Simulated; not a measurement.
**Response to strain in CdS**

Take CdS in the zinc blende structure (space group F-43m, No. 216; a = 5.927 Å) as the base. Axes: x, y, z lie along the cube axes.

Strains are applied to the cell and any free atomic positions relax.

The values are results of PBE/PAW, without spin-orbit coupling, not measurements.

Notes on the quantities. pressure: mean of the normal stresses, compression positive.

| case | volume per atom | band gap | pressure |
|---|---|---|---|
| base | 26.02 Å³ | 1.04 eV | 0.00 GPa |
| tensor shear ε_xy = +0.57 % | 26.02 Å³ | 1.02 eV | 0.00 GPa |
| tensor shear ε_xy = +0.86 % | 26.02 Å³ | 1.01 eV | 0.00 GPa |
| tensor shear ε_xy = +1.43 % | 26.02 Å³ | 0.98 eV | -0.01 GPa |
| tensor shear ε_xy = +0.29 % | 26.02 Å³ | ___ | 0.00 GPa |
| tensor shear ε_xy = +2.00 % | 26.01 Å³ | 0.96 eV | -0.02 GPa |
| tensor shear ε_xy = +1.14 % | 26.02 Å³ | 1.00 eV | -0.01 GPa |
| tensor shear ε_xy = +1.71 % | 26.01 Å³ | ___ | -0.01 GPa |

Question: Some entries are withheld; estimate them.

Answer: 
- tensor shear ε_xy = +0.29 %, band gap: 1.03 eV
- tensor shear ε_xy = +1.71 %, band gap: 0.97 eV

Stability against distortions was not tested.
